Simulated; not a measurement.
Start from K₂S in the anti-fluorite structure (space group Fm-3m, No. 225; a = 7.4620 Å). Axes: x, y, z lie along the cube axes.

The values are results of PBE, no spin-orbit coupling, not measurements.

It is then changed as follows: an isotropic linear strain of +2.50 %; the atoms relax in the strained cell.

**Question.** Predict the stress tensor and what it implies for the stiffness.

**Answer.** Stress of the strained cell less that of the base (GPa, compression positive):
```
  -1.15    0.00    0.00
   0.00   -1.15    0.00
   0.00    0.00   -1.15
```

Then B = −ΔP/(ΔV/V₀) with ΔV/V₀ = 0.0769 gives secant stiffness values (nonlinear terms included at this strain): B ≈ 15 GPa.

As a check, the harmonic strain energy −½ V₀ Δσ:ε is 9.3 meV/atom; the computed energy rise is 10 meV/atom.

Stability against distortions was not tested.
